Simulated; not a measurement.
Base system: BAs in the zinc blende structure (space group F-43m, No. 216; a = 4.732 Å). Axes: x, y, z lie along the cube axes.

Structures relaxed with DFT with LDA, PAW potentials and a 420 eV plane-wave cutoff, spin-orbit coupling left out.

Base:

Simulated powder pattern, Cu Kα1, λ = 1.54056 Å (kinematic, ideal powder, no thermal factors, no anomalous dispersion; the 10 strongest lines at most, above 2 %, up to 2θ = 90°):

```
2θ (°)  I/Imax (%)    hkl
------  ----------  -----
32.75          100  (111)
38.00           40  (200)
54.83           40  (220)
65.35           40  (311)
68.65          9.5  (222)
81.25          6.2  (400)
```

Perturbation: compressive biaxial strain of 3.00 % in the plane normal to [001], as in epitaxy on a mismatched substrate; the out-of-plane cell vector and the atoms relax.

Question: Predict the new powder pattern.

Answer: 
Simulated powder pattern, Cu Kα1, λ = 1.54056 Å (kinematic, ideal powder, no thermal factors, no anomalous dispersion; the 10 strongest lines at most, above 2 %, up to 2θ = 90°):

| 2θ (°) | I/Imax (%) | hkl |
|---|---|---|
| 33.28 | 100 | (111) |
| 37.39 | 14 | (020) |
| 39.22 | 25 | (200) |
| 55.30 | 27 | (220) |
| 56.67 | 12 | (202) |
| 64.85 | 14 | (131) |
| 67.33 | 25 | (311) |
| 69.88 | 9.4 | (222) |
| 79.75 | 2.3 | (040) |
| 84.33 | 4.0 | (400) |

The indices refer to the base's conventional cell, but in the strained pattern they are ordered with the out-of-plane axis (z, the strain normal) second and the two in-plane axes first and third; one index is shown for lines that coincide. The space group is now I-4m2 (No. 119).

No phonon test of stability was made.
